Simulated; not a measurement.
The reference is BaTiO$_{3}$ (space group R3m, No. 160; a = 5.6353 Å, c = 6.9259 Å (hexagonal axes)).

Perturbation: cell and atoms relaxed at a pressure of 0.3 GPa.

Level of theory: PBEsol (PAW, no spin-orbit coupling), earlier PAW set.

Base, band edges from the VBM (valence, conduction): Γ -0.31, 2.32; F -0.05, 3.90; S₂ -0.05, 3.90; S₀ -0.05, 3.90; L -0.77, 2.48; H₀ 0.00, 4.41; H₂ 0.00, 4.41; T 0.00, 4.41 eV.

Problem. Give the band edges at the high-symmetry points of the new zone, measured from its valence-band maximum.

Solution. 
| point | valence edge (eV) | conduction edge (eV) |
|---|---|---|
| Γ | -0.30 | 2.30 |
| T | 0.00 | 4.42 |
| H₂ | 0.00 | 4.42 |
| H₀ | 0.00 | 4.42 |
| L | -0.77 | 2.46 |
| S₀ | -0.05 | 3.90 |
| S₂ | -0.05 | 3.90 |
| F | -0.05 | 3.90 |

The gap is 2.30 eV, indirect, T → Γ.

Load acts through the strain it causes; cell and atoms are relaxed under it. No phonon test of stability was made. All final runs are without spin polarisation. This is not the structure that BaTiO3 has at room temperature and ambient pressure.
